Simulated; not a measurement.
N on the 1x1 (111) surface of rock-salt TiN (cut with top plane Ti), one in a 2x1 cell, energies for each (15.6 Å²). Energies are against ½ N2(g), without zero-point or thermal terms; each row is named by its start.

Host crystal: rock-salt TiN, a metal or without a clear band gap (PBE).

Method: PBE (plane waves to 420 eV, PAW).

Set-up: 15 atoms, 7.2 Å thick at the start under the adsorbate (thin: gaps and levels are the slab's own); mesh 5x10x1; 0.1 eV smearing; dipole correction on; 6 atoms held, the rest relaxed; each run with such symmetry as its start has; spin only in the run from top Ti, whose moment sits partly on the Ti atoms of the slab's bottom face, and none in the other runs (moment "–"), so that energies of the two kinds can differ slightly even at the same site; no spin-orbit, no U, no dispersion correction.

A negative adsorption energy means that the adsorbate is more stable on the surface than in its reference. Starts that drift may end in the same place. Heights count from the host atoms within 0.3 Å of the top one.

```json
[
 {"starting site": "top Ti", "E_ads (eV)": "…", "height (Å)": "1.05", "nearest host atom (Å)": "Ti 1.94", "bonded to": "3 Ti", "Δ work function (eV)": "0.70", "lateral drift (Å)": "1.7", "moment (μB)": "1.0"},
 {"starting site": "over N at depth 1.1 Å", "E_ads (eV)": "-1.63", "height (Å)": "1.05", "nearest host atom (Å)": "Ti 1.94", "bonded to": "3 Ti", "Δ work function (eV)": "0.70", "lateral drift (Å)": "0.0", "moment (μB)": "–"},
 {"starting site": "hollow Ti-Ti-Ti over Ti at depth 2.3 Å", "E_ads (eV)": "-2.26", "height (Å)": "0.99", "nearest host atom (Å)": "Ti 1.92", "bonded to": "3 Ti", "Δ work function (eV)": "0.47", "lateral drift (Å)": "0.1", "moment (μB)": "–"},
 {"starting site": "bridge Ti-Ti (span 3.0 Å)", "E_ads (eV)": "-2.26", "height (Å)": "0.99", "nearest host atom (Å)": "Ti 1.92", "bonded to": "3 Ti", "Δ work function (eV)": "0.48", "lateral drift (Å)": "1.0", "moment (μB)": "–"}
]
```

### Question
Complete the blanks.

### Answer

- top Ti, E_ads (eV): -1.66
